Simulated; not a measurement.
Input:

End structure of the (115) surface of silicon, 2 pairs of surface atoms bonded, Cl on a paired Si at depth 0.0 Å, H on the other 5 dangling bonds (bottom of the slab: built like the top, H on every dangling bond, free):

```xyz
60
Lattice="7.7357 0.0000 0.0000 1.9339 10.0490 0.0000 0.0000 0.0000 32.0000" Properties=species:S:1:pos:R:3 pbc="T T T"
Si     0.7171     0.0380     9.6551
Si     3.1345     0.0145     9.6409
Si     3.8030     2.1851    10.3070
Si     7.8079     2.2181    10.3239
Si     2.6482     6.3711    10.7118
Si     5.0706     6.3536    10.6884
Si     5.6907     8.5449    11.3435
Si     2.0395     8.5631    11.3562
Si     1.9497     2.6928    11.6678
Si     5.7951     2.5381    11.5514
Si     5.7588     4.7979    12.3468
Si     1.9812     4.8980    12.4453
Si     3.8742     8.9719    12.7803
Si     7.7275     8.8979    12.5597
Si     5.8014     1.0830    13.4227
Si     1.9346     1.1630    13.4799
Si     3.9042     5.1949    13.7655
Si     7.7078     5.2281    13.6719
Si     7.7289     7.4563    14.4678
Si     3.8742     7.4333    14.5506
Si     3.8679     1.4887    14.7714
Si     7.7357     1.4887    14.7714
Si     7.7357     3.7219    15.5609
Si     3.8679     3.7219    15.5609
Si     5.8018     7.8159    15.8241
Si     1.9339     7.8159    15.8241
Si     0.0000     0.0000    16.6136
Si     3.8679     0.0000    16.6136
Si     5.8086     4.0833    16.9155
Si     1.9284     4.1037    16.8360
Si     1.8981     6.3429    17.6198
Si     5.8294     6.3107    17.7138
Si     5.8018     0.4059    17.9626
Si     1.9329     0.3265    17.9037
Si     1.9234     2.5639    18.6086
Si     5.8115     2.6420    18.8218
Si     7.7789     6.7377    19.0376
Si     3.8202     6.6416    18.9415
Si     3.8479     8.8502    19.7174
Si     7.7442     8.9968    19.8321
Si     7.8424     2.9954    20.0446
Si     3.7666     2.9864    20.0230
Si     3.1508     5.1733    20.6789
Si     8.4644     5.1861    20.7006
Si     1.9949     9.3536    21.0820
Si     5.7331     9.3161    21.0578
Si     3.1437     1.4510    21.7103
Si     0.7195     1.4761    21.7471
H      2.1085     9.7044     8.3068
H      5.5917     9.6786     8.2858
H      3.7977     3.1154     9.1233
H      7.8103     3.1460     9.1389
H      2.1063     5.9834     9.3643
H      5.5691     6.0118     9.3119
H      3.6975     5.5551    22.0247
H      7.9641     5.5295    22.0750
H      2.0047     8.4210    22.2628
H      5.7176     8.4064    22.2557
Cl     3.9087     1.9743    23.5917
H      0.2301     1.8644    23.1111
```

Model: 60-atom slab, 15.8 Å thick at the start with caps and adatoms, 4x3x1 mesh, Fermi-Dirac 0.025 eV, dipole correction, 8 atoms held, the rest relaxed; no symmetry held; no spin, no spin-orbit, no U. In PBE it is, or lies within 0.01 eV a 1x1 cell of, the lowest of the 3 structures of its composition computed so far; subsurface sites and larger cells were not tried.

### Question
Give the highest filled level below the top vacuum level at the level PBE.

### Answer
5.33 eV

### Question
What is the computed gap of the slab on its k-mesh (PBE)?

### Answer
1.19 eV
